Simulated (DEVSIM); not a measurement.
System: abrupt In0.49Ga0.51P n-p junction, at 300 K.

Layer 1 from the left is In0.49Ga0.51P, thickness (μm) 0.110, Nd (cm⁻³) 8.5e16, τn (s) 2.1e-8, τp (s) 2.1e-8. Layer 2 from the left is In0.49Ga0.51P, thickness (μm) 160, Na (cm⁻³) 2.7e16, τn (s) 2.1e-8, τp (s) 2.1e-8.

Left contact: ohmic. Right contact: ohmic. Voltage is applied to the left contact. Recombination: SRH at mid-gap, radiative, Auger. Mobility is constant in doping.

This is a model device: material constants are rounded textbook-type values typed into the input, and sizes, dopings and lifetimes were drawn at random. Values at 300 K.

In0.49Ga0.51P: gap (eV) 1.89, affinity (eV) 4, permittivity 11.8, Nc (cm⁻³) 9e17, Nv (cm⁻³) 1.3e19, μn (cm²/Vs) 1500, μp (cm²/Vs) 80, B (cm³/s) 1e-10, Cn (cm⁶/s) 3e-30, Cp (cm⁶/s) 3e-30.

DEVSIM, 1D drift-diffusion, Boltzmann statistics, complete ionisation; no tunnelling, impact ionisation, image-force lowering or self-heating.

What does the simulation give for the potential step across the device at zero bias, the largest field in the device at zero bias?

potential step across the device at zero bias 1.669 V; largest field in the device at zero bias 100000 V/cm.
